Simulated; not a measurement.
## an ordered model of crystalline InGaZnO4 (ordered Ga and Zn layers): the defect Zn interstitial

These are PBE, PAW (plane waves to 420 eV) values and carry that method's errors. The supercell holds 189 host sites (3×3×1 repeats of a cell of 21 atoms), with a 2×2×1 Γ-centred k-point sampling for the final energies. Site at the start: void with 3O nearest, no. 1. Finite-size correction: monopole term and site-potential alignment. Dielectric constants: PBE linear response of the host. Host gap at this level: 1.11 eV. These values are not converged in cell size to better than tenths of an eV. PBE underestimates the host's gap, which shifts levels and can delocalise carriers. Spin–orbit coupling is left out. Each state is the lowest found from its start.

The name describes the start; the neighbours show where the atoms ended.

Charges with a result: +2, +1, 0. Others weren't obtained, and one of them could lie lower, also by skipping a charge.

| charge | moment (μB) | point group | largest move off a lattice site (Å) | neighbours of the last Zn atom of the defect at the end (Å) | image correction with alignment (eV) |
|---|---|---|---|---|---|
| +2 | not spin-polarised | C3v | 0.28 | O 2.03, O 2.03, O 2.04 | 0.49 |
| +1* | quenched | C3v | 0.28 | O 2.04, O 2.04, O 2.04 | – |
| 0* | not spin-polarised | C3v | 0.27 | O 2.04, O 2.05, O 2.05 | – |

* At this level the carrier isn't localised at the defect: at charge +1 electrons occupy the conduction band; at charge 0 electrons occupy the conduction band. Such a state is shallow or no state of the defect, and this cell gives it no level.

Point groups are those of the whole cell at tolerances of 0.03 and 0.1 Å ("near" where only the looser one holds); none is given for unsettled states.

Starting moments that weren't kept: charge +1 began with 1 μB and ended with 0.0.

No other site or start that was run ended lower by more than 0.1 eV.

Flagged in the runs: a doubtful potential alignment, a host whose relaxation on this sampling wasn't shown to rest, a strain field that reaches the edge of the cell.
